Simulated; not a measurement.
GaAs (R3m), r2SCAN with spin-orbit coupling, rigid bands: Condition of this run: uniaxial stress along [111] of -6 GPa (compression positive) (the target of the relaxation). band gap 0.39 eV, N_c = 2.03e17 cm⁻³ and N_v = 3.34e18 cm⁻³ at 300 K, direction-averaged conductivity masses of 0.0438 mₑ (electrons) and 0.235 mₑ (holes). Take k_BT = 0.02585 eV.

Question: What thermal injection velocity √(2k_BT/πm) do the direction-averaged masses give for a ballistic channel?

Answer: 2.57e7 cm/s for electrons and 1.11e7 cm/s for holes, a ratio of √(m_h/m_e) = 2.32, for dilute carriers. Under this stress holes are much heavier along [111] than across it, so their actual limit depends on the channel's direction: lower along [111], higher across it.

Question: Find the intrinsic carrier density and the intrinsic Fermi level.

Answer: n_i = √(N_c N_v) exp(−E_g/2k_BT) = 8.23e17 × exp(−7.54) = 4.4e14 cm⁻³. The level lies (k_BT/2) ln(N_v/N_c) = 36 meV from mid-gap (positive towards the conduction band). Each 0.1 eV added to the gap lowers n_i by a factor of 6.9.

Rigid, parabolic bands with the computed gap; masses take one relaxation time for all states. Geometry: cell and atoms relaxed with PBEsol.
